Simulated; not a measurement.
# Point defect N interstitial started as a split pair with C in diamond

These are PBE, PAW (plane waves to 420 eV) values and carry that method's errors. A 2×2×2 supercell of 64 sites was used; the energies come from a 2×2×2 shifted sampling of its zone. Site at the start: split with C along <100>. Energies of charged states are corrected for periodic images (point charge plus alignment at distant sites). Dielectric constants: PBE linear response of the host. Host gap at this level: 4.13 eV. These values are not converged in cell size to better than tenths of an eV. Levels are measured in PBE's own, too narrow, gap. Spin–orbit coupling is left out. Each state is the lowest found from its start.

Formation energies E_f are given with the Fermi level at the valence-band maximum. Chemical conditions: host crystal and elements as references (Δμ(N) = 0.00 eV; N taken from its element, since no compound that bounds it was computed at this level; only phases computed here count, gases as isolated molecules at 0 K). Reference phases: N: N2 molecule in a box.

The name describes the start; the neighbours show where the added atom ended.

| charge | moment (μB) | point group | largest move off a lattice site (Å) | neighbours of the added atom at the end (Å) | image correction with alignment (eV) | E_f, host crystal and elements as references (eV) | above the lowest spin state (eV) |
|---|---|---|---|---|---|---|---|
| +2* | 1.0 | C2v | 0.21 | C 1.27, C 1.40, C 1.40 | – | – | 0.00 |
| +1 | 0.0 | near C2v | 0.22 | C 1.26, C 1.40, C 1.40 | 0.66 | 9.70 | 0.00 |
| +1 | not spin-polarised | near C2v | 0.22 | C 1.26, C 1.40, C 1.40 | 0.66 | 9.70 | 0.00 |
| 0 | 1.0 | C2v | 0.23 | C 1.27, C 1.39, C 1.39 | 0.00 | 10.14 | 0.00 |
| −1 | not spin-polarised | C2v | 0.24 | C 1.28, C 1.38, C 1.38 | 0.18 | 13.39 | 0.00 |

* At this level the carrier isn't localised at the defect: at charge +2 holes occupy the valence band. Such a state is shallow or no state of the defect, and this cell gives it no level.

Point groups are those of the whole cell at tolerances of 0.03 and 0.1 Å ("near" where only the looser one holds); none is given for unsettled states.

Starting moments that weren't kept: charge +1 began with 2 μB and ended with 0.0.

Transition levels above the valence-band maximum: ε(+1/0) = 0.44 eV; ε(0/−1) = 3.26 eV. On the lower envelope of the bound states, inside the gap: (+1/0) at 0.44 eV; (0/−1) at 3.26 eV.

Flagged in the runs: a doubtful potential alignment.
